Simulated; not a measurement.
The (0001) surface of W2C in its 1x1 cell (cut with top plane 3 W, bottom plane 3 W)

Computed with PBE (plane waves to 420 eV, PAW).

Set-up: 17 atoms, C5W12, 7.2 Å thick at the start (thin: gaps and levels are the slab's own); mesh 6x6x1; 0.1 eV smearing; dipole correction on; all atoms relaxed; symmetry of the start imposed; no spin, no spin-orbit, no U.

The work function of the top face is 4.96 eV and the energy released by relaxation is 0.55 eV. The cost is very roughly 4 core-minutes.
